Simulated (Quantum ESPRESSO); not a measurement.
The steps of a band-structure calculation for InN (P6_3mc, 12 atoms in the cell) with Quantum ESPRESSO.

Method of the run: PBEsol, GBRV 1.5 ultrasoft (PBESOL) pseudopotentials (plane waves; Quantum ESPRESSO 7.5).

Step 1 (scf):

```fortran
&control
  calculation = 'scf'
  prefix = 'scf'
  outdir = './tmp/'
  pseudo_dir = './'
  tprnfor = .true.
  tstress = .true.
/
&system
  ibrav = 4
  celldm(1) = 6.6532360863
  celldm(3) = 4.906957488220
  nat = 12
  ntyp = 2
  ecutwfc = 40
  ecutrho = 200
  occupations = 'smearing'
  smearing = 'cold'
  degauss = 0.0073499
  nbnd = 60
/
&electrons
  conv_thr = 1.0d-10
  mixing_beta = 0.7
/
ATOMIC_SPECIES
In   114.8180  in_pbesol_v1.4.uspp.F.UPF
N     14.0070  n_pbesol_v1.2.uspp.F.UPF
ATOMIC_POSITIONS crystal
In    0.0000000000    0.0000000000    0.0000000000
In    0.0000000000    0.0000000000    0.5000000000
In    0.6666666667    0.3333333333    0.8332500000
In    0.3333333333    0.6666666667    0.3332500000
In    0.6666666667    0.3333333333    0.1665000000
In    0.3333333333    0.6666666667    0.6665000000
N     0.0000000000    0.0000000000    0.8746000000
N     0.0000000000    0.0000000000    0.3746000000
N     0.6666666667    0.3333333333    0.7078500000
N     0.3333333333    0.6666666667    0.2078500000
N     0.6666666667    0.3333333333    0.0415000000
N     0.3333333333    0.6666666667    0.5415000000
K_POINTS automatic
6 6 1  0 0 0
```

Step 2 (bands):

```fortran
&control
  calculation = 'bands'
  prefix = 'scf'
  outdir = './tmp/'
  pseudo_dir = './'
  verbosity = 'high'
/
&system
  ibrav = 4
  celldm(1) = 6.6532360863
  celldm(3) = 4.906957488220
  nat = 12
  ntyp = 2
  ecutwfc = 40
  ecutrho = 200
  occupations = 'smearing'
  smearing = 'cold'
  degauss = 0.0073499
  nbnd = 66
/
&electrons
  conv_thr = 1.0d-10
  startingwfc = 'random'
  diago_thr_init = 1.0d-6
  diagonalization = 'cg'
/
ATOMIC_SPECIES
In   114.8180  in_pbesol_v1.4.uspp.F.UPF
N     14.0070  n_pbesol_v1.2.uspp.F.UPF
ATOMIC_POSITIONS crystal
In    0.0000000000    0.0000000000    0.0000000000
In    0.0000000000    0.0000000000    0.5000000000
In    0.6666666667    0.3333333333    0.8332500000
In    0.3333333333    0.6666666667    0.3332500000
In    0.6666666667    0.3333333333    0.1665000000
In    0.3333333333    0.6666666667    0.6665000000
N     0.0000000000    0.0000000000    0.8746000000
N     0.0000000000    0.0000000000    0.3746000000
N     0.6666666667    0.3333333333    0.7078500000
N     0.3333333333    0.6666666667    0.2078500000
N     0.6666666667    0.3333333333    0.0415000000
N     0.3333333333    0.6666666667    0.5415000000
K_POINTS crystal_b
12
  0.00000000   0.00000000   0.00000000  10  ! G
  0.50000000   0.00000000   0.00000000   6  ! M
  0.33333333   0.33333333   0.00000000  12  ! K
  0.00000000   0.00000000   0.00000000   2  ! G
  0.00000000   0.00000000   0.50000000  10  ! A
  0.50000000   0.00000000   0.50000000   6  ! L
  0.33333333   0.33333333   0.50000000  12  ! H
  0.00000000   0.00000000   0.50000000   1  ! A
  0.50000000   0.00000000   0.50000000   2  ! L
  0.50000000   0.00000000   0.00000000   1  ! M
  0.33333333   0.33333333   0.00000000   2  ! K
  0.33333333   0.33333333   0.50000000   1  ! H
```

Step 3 (bands.x):

```fortran
&bands
  prefix = 'scf'
  outdir = './tmp/'
  filband = 'bands.dat'
  lsym = .false.
/
```

Output of bands (abridged):

```
     Atomic positions and unit cell read from directory:
     ./tmp/scf.save/
     G-vector sticks info
     --------------------
     sticks:   dense  smooth     PW     G-vecs:    dense   smooth      PW
     Sum         595     499    151                59469    42857    7171

     bravais-lattice index     =            4
     lattice parameter (alat)  =       6.6532  a.u.
     unit-cell volume          =    1251.5313 (a.u.)^3
   [... lines left out ...]
    -3.9294  -3.9148  -3.9148  -3.8760  -3.8760  -3.8645  -3.8645  -3.8317
    -3.8317  -3.8284  -3.8284  -3.6018  -3.5835  -3.5763  -3.5763  -3.5684
    -3.5684  -3.5323  -3.5323  -3.5216  -3.5216  -3.4838  -3.4838  -3.4644
    -3.4643  -2.6092  -2.5909  -1.8375   3.5040   4.7799   4.8111   7.1100
     7.1462   8.5667   8.5667   8.7581   8.7581   8.7916   8.7916   9.0183
     9.1996   9.1996   9.2229   9.2229   9.4150   9.4422   9.4422  10.8618
    10.9886  11.9921  12.1623  12.3815  15.9547  15.9923  16.1391  17.2059
    17.3584  18.6106

          k = 0.0500 0.0289 0.0000 (  5379 PWs)   bands (ev):

    -5.3487  -5.3043  -5.2693  -5.2004  -5.1821  -5.1761  -3.9287  -3.9245
    -3.9093  -3.9089  -3.9037  -3.8721  -3.8702  -3.8615  -3.8578  -3.8297
    -3.8256  -3.8249  -3.8215  -3.6117  -3.5846  -3.5788  -3.5708  -3.5677
    -3.5474  -3.5332  -3.5251  -3.5203  -3.5135  -3.4891  -3.4831  -3.4679
    -3.4638  -2.5832  -2.5653  -1.8179   3.5330   4.7941   4.8253   7.0741
     7.1098   8.4069   8.5233   8.6078   8.6356   8.6805   8.7204   8.7538
     9.0925   9.1268   9.1732   9.1967   9.3942   9.4217   9.7779  10.9775
    11.0970  12.1216  12.2892  12.5293  15.9240  15.9734  16.1345  17.1978
    17.3441  18.4091

   [... 63 blocks of this kind left out ...]
```

Output of bands.x (abridged):

```
     Reading xml data from directory:

     ./tmp/scf.save/

     G-vector sticks info
     --------------------
     sticks:   dense  smooth     PW     G-vecs:    dense   smooth      PW
     Sum         595     499    151                59469    42857    7171

     Reading collected, re-writing distributed wavefunctions
     high-symmetry point:  0.0000 0.0000 0.0000   x coordinate   0.0000
     high-symmetry point:  0.5000 0.2887 0.0000   x coordinate   0.5774
     high-symmetry point:  0.3333 0.5774 0.0000   x coordinate   0.9107
     high-symmetry point:  0.0000 0.0000 0.0000   x coordinate   1.5774
     high-symmetry point:  0.0000 0.0000 0.1019   x coordinate   1.6792
     high-symmetry point:  0.5000 0.2887 0.1019   x coordinate   2.2566
     high-symmetry point:  0.3333 0.5774 0.1019   x coordinate   2.5899
     high-symmetry point:  0.0000 0.0000 0.1019   x coordinate   3.2566
     high-symmetry point:  0.5000 0.2887 0.1019   x coordinate   3.2566
     high-symmetry point:  0.5000 0.2887 0.0000   x coordinate   3.3585
     high-symmetry point:  0.3333 0.5774 0.0000   x coordinate   3.3585
     high-symmetry point:  0.3333 0.5774 0.1019   x coordinate   3.4604

     Plottable bands (eV) written to file bands.dat.gnu
     Bands written to file bands.dat

   JOB DONE.
```

The starting cell was generated: these elements placed on a structure prototype, without a prior relaxation; it need not be a known phase or ordering of this composition. Its lattice was rescaled by a random factor within 2.5 % of one. The run gives no clean gap (levels at the Fermi energy touch, overlap or are partly filled at this smearing), which alone does not show that the compound is a metal.
